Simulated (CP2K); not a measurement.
Worked example: self-consistent single point of Sr3SbN (P1, 5 atoms in the cell) in CP2K.

Method: PBEsol, GPW, DZVP-MOLOPT-SR-GTH basis, GTH-PBE potentials (GTH_POTENTIALS) run with CP2K 2026.2.

The change in words: atoms moved at random. Reference geometry:
```
Sr3SbN
1.0
    5.19497     0.00000     0.00000
    0.00000     5.19497     0.00000
    0.00000     0.00000     5.19497
Sr Sb N
3 1 1
Direct
  0.00000   0.50000   0.50000
  0.50000   0.00000   0.50000
  0.50000   0.50000   0.00000
  0.00000   0.00000   0.00000
  0.50000   0.50000   0.50000
```

Reference input (self-consistent single point, DFT PBEsol, GPW, DZVP-MOLOPT-SR-GTH basis, GTH-PBE potentials (GTH_POTENTIALS)): CUTOFF = 500 Ry; REL_CUTOFF = 60 Ry; SMEAR/METHOD = FERMI_DIRAC; ELECTRONIC_TEMPERATURE = 232.09 K; KPOINTS/SCHEME = MONKHORST-PACK 5 5 5; XC_FUNCTIONAL = PBE:PBESOL; Sr/BASIS_SET = DZVP-MOLOPT-SR-GTH-q10; Sr/POTENTIAL = GTH-PBE-q10; Sb/BASIS_SET = DZVP-MOLOPT-SR-GTH-q5; Sb/POTENTIAL = GTH-PBE-q5; N/BASIS_SET = DZVP-MOLOPT-SR-GTH-q5; N/POTENTIAL = GTH-PBE-q5. This run's input differs from it in these lines:

```diff
@@ -72,7 +72,7 @@
     &COORD
-      Sr       0.00000000     2.59748500     2.59748500
-      Sr       2.59748500     0.00000000     2.59748500
-      Sr       2.59748500     2.59748500     0.00000000
-      Sb       0.00000000     0.00000000     0.00000000
-      N        2.59748500     2.59748500     2.59748500
+      Sr       0.03301923     2.58896525     2.64952301
+      Sr       2.58419627     0.05158605     2.59818113
+      Sr       2.56346834     2.57819088    -0.00506510
+      Sb      -0.01643689    -0.00273775    -0.03497773
+      N        2.62820805     2.57645576     2.58479369
     &END COORD
```

Output (repeated stretches shortened):

```
 SCF WAVEFUNCTION OPTIMIZATION

  Step     Update method      Time    Convergence         Total energy    Change
     1 NoMix/Diag. 0.20E+00      -     1.87805889      -108.2007512720 -1.08E+02
     2 Broy./Diag. 0.20E+00      -     0.22586078      -105.9639703383  2.24E+00
     3 Broy./Diag. 0.20E+00      -     0.33816836      -107.0030592152 -1.04E+00
     4 Broy./Diag. 0.20E+00      -     0.15449577      -107.7422152010 -7.39E-01
     5 Broy./Diag. 0.20E+00      -     0.13717993      -107.0797743823  6.62E-01
     6 Broy./Diag. 0.20E+00      -     0.03257664      -107.5347594842 -4.55E-01
   [... 5 lines left out ...]
    12 Broy./Diag. 0.20E+00      -     0.00012111      -107.5865837324 -2.10E-03
    13 Broy./Diag. 0.20E+00      -     0.00003494      -107.5868289631 -2.45E-04
    14 Broy./Diag. 0.20E+00      -     0.00002488      -107.5872256425 -3.97E-04
    15 Broy./Diag. 0.20E+00      -     0.00000056      -107.5872547248 -2.91E-05
  *** SCF run converged in    15 steps ***

  Overlap energy of the core charge distribution:               0.00000000000000
  Self energy of the core charge distribution:               -213.11303284138023
  Core Hamiltonian energy:                                     48.30939678701908
  Hartree energy:                                              74.10854525713414
  Exchange-correlation energy:                                -16.89216347864689
  Electronic entropic energy:                                  -0.00000044896407
  Fermi energy:                                                 0.23899317711943

  Total energy:                                              -107.58725472480647
  Total energy (extrapolated to T->0):                       -107.58725450032443

                     Mulliken Population Analysis

   [... lines left out ...]

 STRESS| Analytical stress tensor [bar]
 STRESS|                        x                   y                   z
 STRESS|      x       -6.25641315860E+03  -3.02565509652E+02   1.01173233794E+02
 STRESS|      y       -3.02565509652E+02  -4.21461620481E+03   7.95085478763E+01
 STRESS|      z        1.01173233794E+02   7.95085478763E+01  -5.52517640581E+03
 STRESS| 1/3 Trace                                            -5.33206858974E+03
```

The run converged in 15 iterations. Against the reference run the free energy goes up by 6.4 meV/atom, the pressure hardly changes (-0.60 to -0.53 GPa), the largest force goes from 0.000 to 0.437 eV/Å and the gap on the mesh goes from 0.242 to 0.256 eV.

The starting cell comes from a database of computed structures (which also holds hypothetical and non-ambient phases and stackings), without a prior relaxation at this level. For this run, on top of that: atoms moved at random. Spin-orbit coupling is off. Values carry the incompleteness of an atom-centred basis. The potentials were made for another functional than the one used.
